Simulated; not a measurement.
A user runs the unnamed code on NaTaO3 (Pm-3m, 5 atoms in the cell) and asks whether the run is sound. The aim is a self-consistent single point with DFT, PBEsol, plane waves, default PAW files made with PBE.

Cell that was meant: a = 3.9310 Å, b = 3.9310 Å, c = 3.9310 Å, α = 90.00°, β = 90.00°, γ = 90.00°.

Part of the input:

Unnamed-code input:
```yaml
    - { symbol: O, position: [0.500000, 0.500000, 0.000000] }
    - { symbol: O, position: [0.000000, 0.500000, 0.500000] }
    - { symbol: O, position: [0.500000, 0.000000, 0.500000] }
total_charge: 2.0
basis:
  ecutwfc: 420.0
kpoints:
```

Output, abridged:

```
WARN dft: RAYON_NUM_THREADS=1 ignored (pool sized by the plan → 1); use --threads N
Pseudopotentials: kind: paw
   [... lines left out ...]
PAW frozen core: O, regenerated for the run's functional, and the local potential with it
Initial density: superposition of atomic densities (neutral atoms scaled as one to the charged cell's electrons …
Initial wavefunctions: pseudopotential atomic-orbital guess
Eigensolver: davidson
Functional: x = pbesol(κ = 0.804, μ = 0.12345679012345678), c = pbesol(β = 0.046)
SCF iter   1: F=—  HF=-12986.293080 eV  |F-HF|=—  |Δ(HF+E_count)|=         —  Δρ=1.01e-1  dr2=5.65e0  ethr=1.77e-3  ⟨swp⟩=5.5  Hψ=2180  notcnv=0
all-band conjugate gradients solve this SCF's bands
preconditioner: auto → LDOS
SCF iter   2: F=—  HF=-12984.857082 eV  |F-HF|=—  |Δ(HF+E_count)|=    1.44e0  S|Δr|=    0.00e0  Δρ=7.20e-2  dr2=2.49e0  ethr=1.77e-3  ⟨swp⟩=4.0  Hψ=1487  notcnv=0  defer=7
   [... lines left out ...]
SCF iter   7: F=—  HF=-12983.722621 eV  |F-HF|=—  |Δ(HF+E_count)|=   2.91e-6  S|Δr|=    0.00e0  Δρ=7.41e-5  dr2=3.31e-6  ethr=2.66e-7  ⟨swp⟩=2.1  Hψ=633  notcnv=0  defer=6
SCF iter   8: F=—  HF=-12983.723258 eV  |F-HF|=—  |Δ(HF+E_count)|=   6.37e-4  S|Δr|=    0.00e0  Δρ=1.47e-5  dr2=2.70e-8  ethr=2.63e-10  ⟨swp⟩=6.5  Hψ=2498  notcnv=0
SCF iter   9: F=-12983.723258 eV  HF=-12983.723258 eV  |F-HF|=7.04e-10  |Δ(HF+E_count)|=   2.31e-8  S|Δr|=    0.00e0  Δρ=1.98e-6  dr2=6.19e-10  ethr=7.10e-11  ⟨swp⟩=2.2  Hψ=1589  notcnv=0
SCF 1 converged in 9 iterations: F = -12983.723258 eV  dr2 = 6.19e-10
Stability not checked (fill_not_monotonic)
Free energy (F): -12983.723258 eV
Internal energy: -12983.720657 eV  (E = F + TS)
E sigma→0 (E₀):  -12983.722391 eV
Entropy (-TS):   -0.002601 eV (-0.520 meV/atom)
Fermi energy:    5.509898 eV
--- Forces (eV/Å), atoms counted from 1 ---
  atom   1  Ta     0.00000000     0.00000000     0.00000000
   [... zero for the other atoms too ...]
--- Stress (GPa, compression-positive) ---
       26.440907       0.000000       0.000000
        0.000000      26.440907       0.000000
        0.000000       0.000000      26.440907
  P = ⅓ Tr σ = 26.4409 GPa (264.409 kbar)
  The stress holds the Pulay correction. Without it, at fixed plane waves, as pw.x and ABINIT print it: P = 25.7908 GPa
```

### Question
Is this run sound? If not, what is wrong?

### Answer
The run is not sound. The fault is an unintended net charge. A charged periodic cell changes the electron count and is neutralised by a uniform background, so energy, forces and pressure belong to another system. To fix it, remove the charge. The run converged in 9 iterations without an error; against the sound input the pressure goes from 2.29 to 26.44 GPa.

An input that runs soundly differs in these lines (not the only fix; some lines may just follow from the change or write a value another way):
```diff
-total_charge: 2.0
```

With that input, the run converged in 7 iterations: free energy E − TS (on the zero of these files) -12970.6334 eV; pressure 2.29 GPa (DFT, PBEsol, plane waves, default PAW files made with PBE).

On the sound input: the starting cell comes from a database of published, mostly measured structures (it also holds non-ambient and calculated ones), without a prior relaxation at this level. Spin-orbit coupling is off. Spin polarisation is off. The unnamed code's pressure includes its estimate of the finite-basis (Pulay) stress. Without the estimate this run gives 1.67 GPa.
